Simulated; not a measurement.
Data:

```yaml
crystal:
  lattice:
    - [5.20765, -0.00052, 0.07277]
    - [-0.00052, 5.20244, -0.01094]
    - [-0.83177, -0.01099, 5.23102]
  atoms:
    - { symbol: Hf, position: [0.27474, 0.04014, 0.20825] }
    - { symbol: Hf, position: [0.72589, 0.54075, 0.29170] }
    - { symbol: Hf, position: [0.72526, 0.95986, 0.79175] }
    - { symbol: Hf, position: [0.27411, 0.45925, 0.70830] }
    - { symbol: O, position: [0.06984, 0.33189, 0.34631] }
    - { symbol: O, position: [0.93012, 0.83189, 0.15355] }
    - { symbol: O, position: [0.93016, 0.66811, 0.65369] }
    - { symbol: O, position: [0.06988, 0.16811, 0.84645] }
    - { symbol: O, position: [0.45097, 0.75751, 0.47716] }
    - { symbol: O, position: [0.54900, 0.25741, 0.02294] }
    - { symbol: O, position: [0.54903, 0.24249, 0.52284] }
    - { symbol: O, position: [0.45100, 0.74259, 0.97706] }
```

No spin polarisation.

Level of theory: PBE, PAW, 420 eV (without spin-orbit coupling). Settings: 5×5×5 k-points, 0.05 eV Fermi–Dirac smearing.

Task: Predict the smallest direct gap, gap character and pressure.

Result: The smallest direct gap is 4.17 eV and the gap character is indirect, Γ → Y. The pressure (mean of the normal stresses, compression positive) is -4.8 kbar.

With Hf present, leaving out spin-orbit coupling can change the band edges. The cells carry an imposed strain or load. Stability against distortions was not tested. The cell was made from HfO₂ (space group P2_1/c, No. 14) by this change: strain tensor (xx, yy, zz, yz, xz, xy) = (+0.90, −0.18, −0.62, −0.21, +1.41, −0.01) %.
